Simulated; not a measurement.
## The (111) surface of germanium, B in place of one of 4 surface Ge atoms (three bonds, no cap there), Cl on every dangling bond elsewhere (bottom of the slab: built like the top, H on every dangling bond, free)

Method: PBE (plane waves to 420 eV, PAW).

Set-up: 39 atoms, 14.6 Å thick at the start with caps; mesh 4x4x1; 0.025 eV smearing; dipole correction on; 8 atoms held, the rest relaxed; start symmetry kept, larger cells not searched; no spin (no spin-polarised run to compare, though such a face may carry moments), no spin-orbit, no U. The slab shows no gap over 0.04 eV on its mesh. It is one candidate, not shown to be the stable structure of the face.

```json
{
 "work_function_of_the_top_face": "5.96 eV",
 "energy_released_by_relaxation": "1.81 eV",
 "cost": "about 14 core-minutes (a rough figure)"
}
```
